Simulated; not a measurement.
Base system: KBr in the rock salt structure (space group Fm-3m, No. 225; a = 6.705 Å). Axes: x, y, z lie along the cube axes.

All numbers come from PBE, no SOC.

Base values:

| Quantity | Value |
|---|---|
| Valence-band top at Γ | 0.00, 0.00, 0.00 eV |
| Band gap | 4.31 eV |

It is then changed as follows: a free-standing slab of 4 layers (8 atoms, 2 a layer) is cut normal to the z axis, with 15 Å of vacuum and the in-plane cell held at bulk.

Question: What happens to the excess energy per area of both faces?

Answer: The excess energy per area of both faces (slab less bulk energy over the cell's area: twice a surface energy) is 0.21 J/m².

Question: What does the calculation give for the gap character after the change?

Answer: The gap character comes out as direct at Γ.

Question: What happens to the valence-band top at Γ?

Answer: The valence-band top at Γ (three highest levels, from the VBM) changes from 0.00, 0.00, 0.00 eV to 0.00, 0.00, -0.02 eV.

Question: Estimate the effect on the change of the spacing d23 from its bulk value of 3.353 Å.

Answer: The change of the spacing d23 from its bulk value of 3.353 Å comes out as +0.2 %.

Question: How does this affect the band gap?

Answer: The band gap goes up by 0.01 eV to 4.32 eV.

Slab and bulk use different k-meshes, which limits the precision of the excess energy. Whether these cells are dynamically stable was not tested. k-point labels follow each cell's own Brillouin zone.
